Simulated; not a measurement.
```
CELL_PARAMETERS angstrom
      0.00000    -4.91836    -4.39750
      0.00000     4.91836    -4.39750
      5.47193     0.00000     4.39750
ATOMIC_POSITIONS crystal
  Ru 0.58219 0.42175 0.25394
  W  0.19766 0.56634 0.01400
  W  0.69766 0.06634 0.01400
  W  0.30866 0.17734 0.73600
  Ru 0.45325 0.79281 0.49606
  Ru 0.95325 0.29281 0.49606
  Ru 0.08219 0.92175 0.25394
  W  0.80866 0.67734 0.73600
  W  0.56634 0.19766 0.51400
  W  0.17734 0.30866 0.23600
  W  0.67734 0.80866 0.23600
  Ru 0.29281 0.95325 0.99606
  Ru 0.42175 0.58219 0.75394
  Ru 0.92175 0.08219 0.75394
  W  0.06634 0.69766 0.51400
  Ru 0.79281 0.45325 0.99606
```

The mixing enthalpy is taken against end members started in the hexagonal close-packed type and relaxed in the same cell and mesh. Ru kept that structure, while W distorted to an orthorhombic one (Cmcm), which is not its stable body-centred cubic form.

Method: r2SCAN (plane waves to 500 eV, PAW). Spin–orbit coupling is left out; the runs are not spin-polarised; with elements this heavy it can move edges by tenths of an eV. Its k-point mesh 6×6×6, Fermi–Dirac width 0.05 eV.

Problem. Give the composition and order of this alloy cell, and its volume, bond lengths and mixing enthalpy.

Solution. A 16-atom cell of (Ru,W) started in the hexagonal close-packed structure, site fractions Ru 0.500, W 0.500, short-range order -0.33 in the first shell of the mixed sites (0 is random, a negative value favours unlike neighbours), space group Pnma at the end, an ordered arrangement that its symmetry holds.
* **volume per atom**: 14.79 Å³
* **Ru–W bonds**: 2.742 Å on average, from 2.627 to 2.915 (64)
* **W–W bonds**: 2.770 Å at the shortest
* **Ru–Ru bonds**: 2.775 Å on average, from 2.757 to 2.793 (16)
* **mixing enthalpy per site of the mixed sublattice**: -153 meV
* **departure of the mean lattice parameter from Vegard's line**: under 0.15 %, inside the noise of the relaxations
